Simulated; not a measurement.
```
CELL_PARAMETERS angstrom
     -4.59599     0.00357    -7.51863
      4.59599     0.00354    -7.51863
      4.59602    -7.96506     0.00380
ATOMIC_POSITIONS crystal
  Ag 0.90759 0.58554 0.32849
  Ag 0.41403 0.07910 0.32849
  Ag 0.91114 0.57563 0.83551
  Ag 0.42228 0.08251 0.83977
  Cu 0.83299 0.16512 0.16787
  Ag 0.33721 0.66599 0.17122
  Ag 0.83013 0.16992 0.66408
  Ag 0.33400 0.66604 0.66408
  I  0.73458 0.38062 0.32316
  I  0.20378 0.91142 0.32316
  I  0.73127 0.37720 0.85406
  I  0.23104 0.89678 0.83426
  I  0.14591 0.47925 0.16666
  I  0.65901 0.98938 0.16963
  I  0.14041 0.47987 0.66478
  I  0.64465 0.97564 0.66478
```

Level of theory: r2SCAN (plane waves to 500 eV, PAW). Scalar-relativistic, without spin–orbit coupling; with elements this heavy it can move edges by tenths of an eV. Its k-point mesh 5×5×4, Fermi–Dirac width 0.01 eV.

Give the composition and order of this alloy cell, and its volume and bond lengths.

A 16-atom cell of (Ag,Cu)I started in the wurtzite structure, site fractions Ag 0.875, Cu 0.125, short-range order -0.14 among the nearest mixed sites of the first mixed sublattice (0 is random, a negative value favours unlike neighbours), space group Cm at the end.
* **volume per atom**: 34.40 Å³
* **Ag–I bonds (within 1.22 times the sum of covalent radii)**: 2.846 Å on average, from 2.835 to 2.855 (28)
* **Cu–I bonds (within 1.22 times the sum of covalent radii)**: 2.634 Å on average, from 2.629 to 2.637 (4)
